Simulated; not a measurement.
A periodic model of amorphous W24O72:

```xyz
96
Lattice="10.9890 0.0755 -0.0475 0.0755 11.5674 0.0371 -0.0475 0.0371 11.2559" Properties=species:S:1:pos:R:3 pbc="T T T"
W     10.0589     5.7436     8.7764
W      4.9650     5.1645     0.8676
W      0.3740     9.6481     2.5290
W      4.3877     7.2772     6.0173
W      8.6681    11.1142     8.2925
W     10.1676     1.6871     0.8801
W      6.7820     1.3554     2.0969
W      3.2889     0.4130     2.8303
W      7.6823     9.1706     1.8013
W      9.0234     5.7135     3.8338
W      4.7226     8.4535     2.5170
W      8.5160     3.9923     6.8756
W      4.2525     1.8957    10.5773
W      4.6788     9.7733    10.1813
W      3.4442     4.4191     6.4231
W      2.1336     7.4105     0.2420
W      0.6675     9.0625     8.5686
W      9.6884     0.6457     4.7109
W      5.8925     1.7591     6.9678
W      6.6845     8.0274     7.8612
W      0.8787     1.2138     8.9173
W      8.5866     5.5444     0.8284
W      1.0643     3.3857     3.7707
W      3.2377    10.7818     6.7136
O      9.4573     9.2940     2.3171
O      2.4716     1.8985     3.4832
O      6.3954     7.7529     6.0693
O      0.8338     2.6807     8.0667
O      6.0628     8.6327     9.6441
O      7.0214     2.8903     2.8169
O      0.9351    10.5035     9.5722
O      1.8454    10.9076     2.6193
O      4.1949    10.0993     3.0766
O      7.8528     6.7932     8.2229
O      0.0577     2.4930     2.2417
O      9.1990     2.5062     6.3350
O      0.4930     4.9359     9.3937
O      6.7204     5.0252     0.2720
O      4.6561     4.1873     2.2341
O      5.7888     1.8055     0.6153
O      5.1892     0.8486     3.0202
O      3.2609     9.2732    11.0929
O      1.6794     7.8913     9.7222
O      8.4485    10.8387     9.9763
O      1.6540     9.3855     7.1213
O      3.9219     9.1098     6.1190
O      4.9915     5.3648     5.9716
O      7.9061     7.7536     0.7245
O      7.6083     5.6148     2.6580
O      6.7140     3.4520     7.1959
O      7.4460     9.7022     7.6679
O      3.1288     4.5675     8.0898
O      1.8665     4.4234     2.6789
O      5.2899     6.6862     1.7901
O      2.7842     6.4270     6.1077
O      9.8615     6.1243     2.0480
O      0.9616     6.2411     0.6299
O      8.7680     4.1654     8.7205
O      2.9973    11.3734     5.0759
O      0.0025     1.8510    10.5987
O      4.0696     3.6416    10.9904
O      7.3381    10.9630     1.5940
O      0.8771     8.8866     0.9443
O      0.9173     8.4540     3.6130
O      4.5713     7.5172     4.1678
O      5.0577     2.1102     9.0281
O      6.4901     1.3502     5.4279
O      9.0642    11.4592     6.2048
O     10.0155     9.7815     7.9565
O      5.6230     9.1338     0.9939
O      4.6534     0.2148     7.0183
O      2.5509     1.4532     9.9315
O      4.3085     2.7856     6.3827
O      3.0893     7.8911     1.9213
O      8.4194     0.9139     3.4799
O      7.2179     0.8506     7.9909
O      6.7463     8.6306     3.2259
O      3.8900     9.9513     8.5876
O     10.6076     7.4526     8.4099
O      1.9575     3.8612     5.3702
O      9.2262     3.9293     0.6921
O      5.0355    11.4869    10.5146
O     10.6157    11.5901     1.3096
O      8.0599     4.8406     5.2352
O      3.4103     0.9236     1.1390
O     10.1237     0.7249     8.4248
O     10.6467    10.8293     4.0568
O      0.0480     1.7847     4.7643
O      3.5213     6.2622    11.2262
O     10.5458     4.5349     4.0565
O      9.2144     7.2710     4.5007
O      1.9244     0.3318     7.5573
O      4.8477     7.3155     7.8765
O      9.9849     5.2712     6.9211
O      8.3693     1.5816     0.8253
O      9.1905     6.1709    10.4590
```

The numbers are results of PBE, scalar-relativistic without spin-orbit coupling (plane waves to 420 eV, PAW), not measurements.

The cell was made by melting and quenching with the CHGNet potential and then relaxed with DFT. O atoms were pushed apart under 1.9 Å during the dynamics, to hinder bonds among them. The hot cell started wider than the set density and was brought back towards it in steps. It is the lowest in DFT energy of 4 quenches. It is a model cell: composition and starting density were chosen by hand, and all elements were melted together. No dispersion term was used. Its density started from a set value of 6.46 and ended at 6.46 g/cm³. Cooling (nominally 150 K/ps over its main leg) ran many orders faster than in experiment, which tends to leave more defects and strain. One small periodic cell is one sample of the glass; other quenches scatter about these values. The volume was held where the preparation left it and the shape relaxed, at a PBE pressure of 1.4 GPa. Stress components on the final sampling reach 2.1 GPa. Cycles of charging lowered its energy after that relaxation.

Cut-offs for bonds: W-W 3.04 Å, W-O 2.62 Å, O-O 1.58 Å. Two cations that share two anions don't count as bonded, nor two that share one unless they lie closer than W-W 2.95 Å.

Question: Give the coordination numbers, mean bond lengths and angles.

Answer: 
| Property | Result |
|---|---|
| Mean coordination of W by anions | 5.58 (10 with 5, 14 with 6) |
| Mean coordination of O | 1.86 (11 with 1, 60 with 2, 1 with 3) |
| Mean W-O bond | 1.933 Å (spread 0.173 Å, 134 counted) |
| Bond angle at W | mean 105.1°, spread 29.0° |
| Bond angle at O | mean 144.2°, spread 21.5° |

Question: List the pairs of like atoms that count as bonded by the rules above.

Answer: There are none by these rules.
